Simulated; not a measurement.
A 47-atom cell of Ru vacancy + Rh on the Ru site in hcp Ru, charge 0, off equilibrium (a step of a relaxation). Level of theory: PBE, PAW (plane waves to 420 eV). 4×4×4 shifted k-points, no spin polarisation. The relaxation began from host sites. No random moves were made, so the site's symmetry is held.

```
47
Lattice="8.164 0.000 0.000 0.000 9.427 0.000 0.000 0.000 8.586" Properties=species:S:1:pos:R:3 pbc="T T T"
Ru     0.000     3.143     3.220
Ru     1.361     0.786     3.220
Rh     1.361     3.928     1.073
Ru     0.000     1.571     5.366
Ru     0.000     3.143     7.513
Ru     1.361     0.786     7.513
Ru     1.361     3.928     5.366
Ru     0.000     6.284     1.073
Ru     0.000     7.856     3.220
Ru     1.361     5.500     3.220
Ru     1.361     8.641     1.073
Ru     0.000     6.284     5.366
Ru     0.000     7.856     7.513
Ru     1.361     5.500     7.513
Ru     1.361     8.641     5.366
Ru     2.721     1.571     1.073
Ru     2.721     3.143     3.220
Ru     4.082     0.786     3.220
Ru     4.082     3.928     1.073
Ru     2.721     1.571     5.366
Ru     2.721     3.143     7.513
Ru     4.082     0.786     7.513
Ru     4.082     3.928     5.366
Ru     2.721     6.284     1.073
Ru     2.721     7.856     3.220
Ru     4.082     5.500     3.220
Ru     4.082     8.641     1.073
Ru     2.721     6.284     5.366
Ru     2.721     7.856     7.513
Ru     4.082     5.500     7.513
Ru     4.082     8.641     5.366
Ru     5.443     1.571     1.073
Ru     5.443     3.143     3.220
Ru     6.803     0.786     3.220
Ru     6.803     3.928     1.073
Ru     5.443     1.571     5.366
Ru     5.443     3.143     7.513
Ru     6.803     0.786     7.513
Ru     6.803     3.928     5.366
Ru     5.443     6.284     1.073
Ru     5.443     7.856     3.220
Ru     6.803     5.500     3.220
Ru     6.803     8.641     1.073
Ru     5.443     6.284     5.366
Ru     5.443     7.856     7.513
Ru     6.803     5.500     7.513
Ru     6.803     8.641     5.366
```

Q: Which atoms (counted from 1) feel the largest forces, and how much energy is released by the end of this relaxation?

A: 
```json
[
 {"atom": "Ru1", "Fx": "-0.07", "Fy": "-0.57", "Fz": "0.18", "size (eV/Å)": "0.60"},
 {"atom": "Ru5", "Fx": "-0.07", "Fy": "-0.57", "Fz": "-0.18", "size (eV/Å)": "0.60"},
 {"atom": "Ru38", "Fx": "0.43", "Fy": "0.25", "Fz": "-0.02", "size (eV/Å)": "0.49"},
 {"atom": "Ru34", "Fx": "0.43", "Fy": "0.25", "Fz": "0.02", "size (eV/Å)": "0.49"},
 {"atom": "Ru6", "Fx": "-0.40", "Fy": "0.27", "Fz": "-0.02", "size (eV/Å)": "0.48"},
 {"atom": "Ru2", "Fx": "-0.40", "Fy": "0.27", "Fz": "0.02", "size (eV/Å)": "0.48"}
]
```
Relaxation lowers the energy by 0.10 eV.
